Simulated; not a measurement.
A periodic model of amorphous Si79 on silicon (001): The first 64 atoms are the crystal; the cell repeats, so the film has two interfaces. The lateral cell is the crystal's; the film's thickness and make-up were set by hand, and it can trade atoms with the crystal's faces.

The film was packed at random, melted and quenched on the CHGNet potential while the crystal's atoms were held, annealed with the faces free, and all was then relaxed with DFT (PBE); the r2SCAN run keeps that geometry. The hot cell started wider than the set density and was brought back towards it in steps. It is the lowest in DFT energy of 4 quenches. It is a model cell: composition and starting density were chosen by hand. No dispersion term was used.

The numbers are results of r2SCAN, scalar-relativistic without spin-orbit coupling (plane waves to 500 eV, PAW), not measurements. Sampling: the zone centre alone; Fermi-Dirac width 0.01 eV; collinear spin, started from moments on atoms (at the end a net moment of 0.0 μB, with unpaired spins of both signs, a broken-symmetry state; no other order was tried). The crystal spans z = 25.3 to 9.8 Å across the cell's face (c = 25.3 Å).

Cooling (nominally 150 K/ps over its main leg) ran many orders faster than in experiment, which tends to leave more defects and strain. One small periodic cell is one sample of the glass; other quenches scatter about these values.

log10 of the states by slice (weights in the atoms' Voronoi cells, binned by the atoms' height, so slices without atoms are blank; states per eV and 1 Å slice, plus 0.01; Gaussian width 0.15 eV), x = z in Å, y = E - EF in eV:

```
|8880778088747787777788887|
|8870788088747787677787887|
|7770777077736676566677776|
|7770777078737465555566766|
|5650555067757475555555556|
|5540445056667465445554557|
|3440445066767576555443334|
|5550666067767787777665554|
|6670777078768798777777766|
|7670777078858798788887766|
|7770778099858798888888877|
|8890999099858898888888887|
|9990999099868898888898888|
|9990998088858898888898888|
|8880888088858898888898888|
|8880888089858798888898887|
|8880999099858888888888888|
|8880988088858788788888887|
|8890888088858788888888887|
|8880889098858788888887887|
|8990999099858888888787887|
|8990999099858788788788887|
|8990999099858788788788888|
|9990999088857787788788888|
|8880877077747677777787877|
|7770766077747677777777777|
```
Scale: ten equal steps from -2.000 (start of '0') to 0.9191 (end of '9'), in the order '0123456789'; x runs from 0.506 to 24.8, y from -5.00 (bottom) to 1.25 (top).

The cell's highest filled and lowest empty level lie 0.1 eV apart, much closer than the band edges of bulk silicon, so interface or film states lie in the crystal's gap; no band offsets are read from this model.
